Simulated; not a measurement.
## A computed series for OsSb2: response to strain

The reference is OsSb2 (space group Pnnm, No. 58).

```
OsSb2
1.0
    5.95457     0.00000     0.00000
    0.00000     6.68810     0.00000
    0.00000     0.00000     3.20450
Sb Os
4 2
Cartesian
  1.89893   5.73595   1.60225
  4.05563   0.95215   1.60225
  4.87622   4.29620   0.00000
  1.07835   2.39190   0.00000
  2.97728   3.34405   1.60225
  0.00000   0.00000   0.00000
```

Cartesian axes are those of the cell as printed.

Strains are applied to the cell and any free atomic positions relax; under biaxial strain the out-of-plane vector relaxes too.

Levels (PAW): PBEsol (420 eV, scalar-relativistic without spin-orbit coupling); r2SCAN (500 eV, no spin-orbit coupling); HSE06 (420 eV, no spin-orbit coupling).

Band gaps by level, all at the geometries relaxed with PBEsol:

```tsv
case	PBEsol	r2SCAN	HSE06
base	0.33 eV	0.53 eV	0.86 eV
biaxial strain +1.00 %, plane normal [001], relaxed out of plane	0.34 eV	0.55 eV	0.88 eV
uniaxial strain ε_yy = +0.89 %	0.36 eV	0.56 eV	0.89 eV
uniaxial strain ε_zz = +2.34 %	0.29 eV	0.47 eV	0.78 eV
```

Single points use the geometry relaxed with PBEsol. HSE06 gaps are upper bounds (no full band path). With Os and Sb present, leaving out spin-orbit coupling can change the band edges. No phonon test of stability was made. The gap of OsSb2 under uniaxial strain ε_zz = +2.34 % stays open at all three levels, but its size depends strongly on the level of theory (0.29 eV with PBEsol, 0.78 eV with HSE06).
